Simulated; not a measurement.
FeSe2, point defects

Base system: a 12-atom supercell of FeSe$_{2}$ (space group Pnnm, No. 58; non-magnetic) at its relaxed geometry.

```yaml
crystal:
  lattice:
    - [4.72206, 0.00000, -3.54609]
    - [0.00000, 5.68891, -3.54609]
    - [4.72206, 0.00000, 3.54609]
  atoms:
    - { symbol: Fe, position: [0.00000, 0.00000, 0.00000] }
    - { symbol: Fe, position: [0.50000, 0.00000, 0.50000] }
    - { symbol: Fe, position: [0.75000, 0.50000, 0.75000] }
    - { symbol: Fe, position: [0.25000, 0.50000, 0.25000] }
    - { symbol: Se, position: [0.92605, 0.36669, 0.29274] }
    - { symbol: Se, position: [0.42605, 0.36669, 0.79274] }
    - { symbol: Se, position: [0.07395, 0.63331, 0.70726] }
    - { symbol: Se, position: [0.57395, 0.63331, 0.20726] }
    - { symbol: Se, position: [0.04274, 0.13331, 0.67605] }
    - { symbol: Se, position: [0.54274, 0.13331, 0.17605] }
    - { symbol: Se, position: [0.45726, 0.86669, 0.82395] }
    - { symbol: Se, position: [0.95726, 0.86669, 0.32395] }
```

One neutral defect a cell, atoms relaxed at fixed cell.

Computed with PBEsol, no spin-orbit coupling.

```csv
case,pressure,largest displacement of a host atom from its site in the perfect cell
perfect supercell,0.0 GPa,–
"Se on a Fe site (antisite), symmetric start",16.5 GPa,0.22 Å
Cu on a Fe site,6.2 GPa,0.09 Å
Fe interstitial (started 1.91 Å from the nearest host atom),9.7 GPa,0.20 Å
Te on a Se site,___,0.09 Å
```

Problem. Complete the table.

Solution. 
- Te on a Se site, pressure: 5.2 GPa

The magnetic state is the one reached from the starting moments; the real material's order can differ, and small cells can't hold many antiferromagnetic ones. In so small a cell the defect repeats every few ångströms: this is an ordered compound, not a dilute defect. A case with no gap was solved on a k-mesh chosen for an insulator, which is coarse for it. Defects with a symmetric start kept the site's symmetry and may sit on a saddle; the others started slightly shaken. Seeded moments were not kept for Se on a Fe site (antisite), the base, Cu on a Fe site and Fe interstitial (started 1.91 Å from the nearest host atom) and more. Spin-polarised in the final run: Se on a Fe site (antisite), Cu on a Fe site, Fe interstitial (started 1.91 Å from the nearest host atom) and Te on a Se site; the other runs are not.
